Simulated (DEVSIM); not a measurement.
Device: Schottky contact on p-type In0.49Ga0.51P, at 300 K.

```tsv
layer (left to right)	material	thickness (μm)	Na (cm⁻³)	τn (s)	τp (s)
1	In0.49Ga0.51P	3.40	8.1e16	6.6e-9	6.6e-9
2	In0.49Ga0.51P	17.0	8.5e17	6.6e-9	6.6e-9
```

Left contact: Schottky, work function 4.9 eV, emission velocity 3e6 cm/s. Right contact: ohmic. Voltage is applied to the left contact. Recombination: SRH at mid-gap, Auger. Mobility is μmin + (μ − μmin)/(1 + (N/Nref)^α).

The device is made up for the run: typed textbook-type constants, with dimensions and the other settings drawn at random. Values at 300 K.

```tsv
parameter	In0.49Ga0.51P
gap (eV)	1.89
affinity (eV)	4
permittivity	11.8
Nc (cm⁻³)	9e17
Nv (cm⁻³)	1.3e19
μn (cm²/Vs)	1500
μp (cm²/Vs)	80
μn,min	400
μp,min	15
Nref,n	2e16
Nref,p	1.5e17
αn	0.7
αp	0.8
Cn (cm⁶/s)	3e-30
Cp (cm⁶/s)	3e-30
```

Simulated with DEVSIM: 1D drift-diffusion, Boltzmann statistics, complete ionisation; no tunnelling, impact ionisation, image-force lowering or self-heating. Metal contacts follow the ideal Schottky-Mott rule: no Fermi-level pinning, no interface dipoles.

Problem. Tabulate band edges, carrier densities and field at -1.15 V on the left contact.

Solution. Energies count from the Fermi level of the right contact; mesh points crowd at the junctions.

```json
[
 {"x (μm)": "0.000", "Ec (eV)": "2.050", "Ev (eV)": "0.160", "n (cm⁻³)": "680", "p (cm⁻³)": "8.7e14", "field (V/cm)": "40000"},
 {"x (μm)": "0.03467", "Ec (eV)": "2.128", "Ev (eV)": "0.238", "n (cm⁻³)": "< 1e2", "p (cm⁻³)": "4.7e16", "field (V/cm)": "8200"},
 {"x (μm)": "0.1187", "Ec (eV)": "2.136", "Ev (eV)": "0.246", "n (cm⁻³)": "< 1e2", "p (cm⁻³)": "8.1e16", "field (V/cm)": "-550"},
 {"x (μm)": "0.3086", "Ec (eV)": "2.125", "Ev (eV)": "0.235", "n (cm⁻³)": "< 1e2", "p (cm⁻³)": "8.1e16", "field (V/cm)": "-580"},
 {"x (μm)": "1.089", "Ec (eV)": "2.080", "Ev (eV)": "0.190", "n (cm⁻³)": "< 1e2", "p (cm⁻³)": "8.1e16", "field (V/cm)": "-580"},
 {"x (μm)": "2.271", "Ec (eV)": "2.011", "Ev (eV)": "0.121", "n (cm⁻³)": "< 1e2", "p (cm⁻³)": "8.1e16", "field (V/cm)": "-580"},
 {"x (μm)": "2.949", "Ec (eV)": "1.971", "Ev (eV)": "0.081", "n (cm⁻³)": "200", "p (cm⁻³)": "8.1e16", "field (V/cm)": "-580"},
 {"x (μm)": "3.276", "Ec (eV)": "1.952", "Ev (eV)": "0.062", "n (cm⁻³)": "410", "p (cm⁻³)": "8.1e16", "field (V/cm)": "-580"},
 {"x (μm)": "3.363", "Ec (eV)": "1.950", "Ev (eV)": "0.060", "n (cm⁻³)": "450", "p (cm⁻³)": "9.0e16", "field (V/cm)": "1300"},
 {"x (μm)": "3.399", "Ec (eV)": "1.985", "Ev (eV)": "0.095", "n (cm⁻³)": "110", "p (cm⁻³)": "3.8e17", "field (V/cm)": "37000"},
 {"x (μm)": "3.433", "Ec (eV)": "2.006", "Ev (eV)": "0.116", "n (cm⁻³)": "< 1e2", "p (cm⁻³)": "8.5e17", "field (V/cm)": "-78"},
 {"x (μm)": "3.560", "Ec (eV)": "2.005", "Ev (eV)": "0.115", "n (cm⁻³)": "< 1e2", "p (cm⁻³)": "8.5e17", "field (V/cm)": "-110"},
 {"x (μm)": "3.827", "Ec (eV)": "2.002", "Ev (eV)": "0.112", "n (cm⁻³)": "< 1e2", "p (cm⁻³)": "8.5e17", "field (V/cm)": "-110"},
 {"x (μm)": "4.481", "Ec (eV)": "1.995", "Ev (eV)": "0.105", "n (cm⁻³)": "< 1e2", "p (cm⁻³)": "8.5e17", "field (V/cm)": "-110"},
 {"x (μm)": "6.972", "Ec (eV)": "1.967", "Ev (eV)": "0.077", "n (cm⁻³)": "< 1e2", "p (cm⁻³)": "8.5e17", "field (V/cm)": "-110"},
 {"x (μm)": "11.83", "Ec (eV)": "1.914", "Ev (eV)": "0.024", "n (cm⁻³)": "< 1e2", "p (cm⁻³)": "8.5e17", "field (V/cm)": "-110"},
 {"x (μm)": "16.80", "Ec (eV)": "1.859", "Ev (eV)": "-0.031", "n (cm⁻³)": "< 1e2", "p (cm⁻³)": "8.5e17", "field (V/cm)": "-110"},
 {"x (μm)": "18.94", "Ec (eV)": "1.835", "Ev (eV)": "-0.054", "n (cm⁻³)": "< 1e2", "p (cm⁻³)": "8.5e17", "field (V/cm)": "-110"},
 {"x (μm)": "19.97", "Ec (eV)": "1.824", "Ev (eV)": "-0.066", "n (cm⁻³)": "< 1e2", "p (cm⁻³)": "8.5e17", "field (V/cm)": "-110"},
 {"x (μm)": "20.24", "Ec (eV)": "1.821", "Ev (eV)": "-0.069", "n (cm⁻³)": "< 1e2", "p (cm⁻³)": "8.5e17", "field (V/cm)": "-110"},
 {"x (μm)": "20.35", "Ec (eV)": "1.820", "Ev (eV)": "-0.070", "n (cm⁻³)": "< 1e2", "p (cm⁻³)": "8.5e17", "field (V/cm)": "-110"},
 {"x (μm)": "20.40", "Ec (eV)": "1.819", "Ev (eV)": "-0.071", "n (cm⁻³)": "< 1e2", "p (cm⁻³)": "8.5e17", "field (V/cm)": "-110"}
]
```
